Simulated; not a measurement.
System: WSe2 (P-6m2, No. 187, 9 atoms in the cell: a slab of three layers with vacuum along c, not the bulk crystal; start mp-1025572; a measured phase of this formula has another space group). Method: LDA (PAW).

Numerical settings: plane-wave cutoff 520 eV, 12×12×2 k mesh (along the axes of the cell as run), Fermi–Dirac smearing 0.01 eV, no spin polarisation, scalar-relativistic PAW data made under PBE.

Cell (relaxed at this level):

Space group P-6m2 (No. 187); a = 3.2490 Å, b = 3.2490 Å, c = 28.5153 Å, α = 90.00°, β = 90.00°, γ = 120.00°

```
atom  site  symmetry       x       y       z
----  ----  --------  ------  ------  ------
W       1e      -6m2  0.6667  0.3333  0.0000
W       2h       3m.  0.3333  0.6667  0.2246
Se      2h       3m.  0.3333  0.6667  0.0585
Se      2i       3m.  0.6667  0.3333  0.1662
Se      2i       3m.  0.6667  0.3333  0.2830
```

**Question.** Predict the band gap, smallest direct gap on the k points sampled and Γ–Γ gap.

**Answer.** 
- band gap: 1.07 eV
- smallest direct gap on the k points sampled: 1.66 eV
- Γ–Γ gap: 2.82 eV

Spin–orbit coupling is not included.

A start named mp-… is a Materials Project structure, which need not be a measured phase.
